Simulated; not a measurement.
Here is the system:

```
CELL_PARAMETERS angstrom
      4.04567     0.00000     0.00000
      2.02284     3.50366     0.00000
      2.02284    -1.16789     3.32292
ATOMIC_POSITIONS crystal
  Ga 0.99949 0.00026 0.00077
  As 0.50051 0.24974 0.74923
```

No spin polarisation.

Calculations: Kohn–Sham DFT with the PBE functional, run with PAW and 420 eV plane waves, no SOC. Settings: 10×10×10 k-points, 0.05 eV Fermi–Dirac smearing.

Question: Predict the band gap and in-plane stress.

Answer: 
- Band gap = 0.19 eV
- Mean in-plane stress (compression positive) = +0.6 GPa

The cells carry an imposed strain or load. Stability against distortions was not tested. The cell was made from GaAs in the zinc blende structure (space group F-43m, No. 216) by this change: biaxial strain −0.42 %, plane normal [111], relaxed out of plane. The zero or small gap of GaAs can change with the level of theory.
